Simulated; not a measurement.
The reference is Mg2Ge in the anti-fluorite structure (space group Fm-3m, No. 225).

```xyz
3
Lattice="0.0000 3.1822 3.1822 3.1822 0.0000 3.1822 3.1822 3.1822 0.0000" Properties=species:S:1:pos:R:3 pbc="T T T"
Ge     0.0000     0.0000     0.0000
Mg     1.5911     1.5911     1.5911
Mg     4.7733     4.7733     4.7733
```

Computed with PBEsol/PAW, spin-orbit coupling left out.

Before the change:

| Quantity | Result |
|---|---|
| Volume per atom | 21.48 Å³ |
| Electron mass | 0.55 mₑ along k, 0.18 mₑ across (at X) |
| Width of the top valence band | 2.73 eV |
| Band gap | 0.08 eV |

Modification: every Ge is replaced by C; the structure is relaxed again.

Q: How does this affect the volume per atom, electron mass, width of the top valence band and band gap?

A: The volume per atom decreases by 8.19 Å³ (21.48 Å³ → 13.29 Å³); the electron mass changes from 0.55 mₑ along k, 0.18 mₑ across (at X) to 0.48 mₑ along k, 0.21 mₑ across (at X); the width of the top valence band shrinks by 0.28 eV (2.73 eV → 2.45 eV); the band gap grows by 0.61 eV (0.08 eV → 0.69 eV).

Masses are band curvatures over ±0.01 Å⁻¹ around the edge. Along k means along the line from Γ to the band edge. Stability against distortions was not tested. Mg2C in this anti-fluorite structure has been made under high pressure. The zero or small gap of Mg2Ge can change with the level of theory.
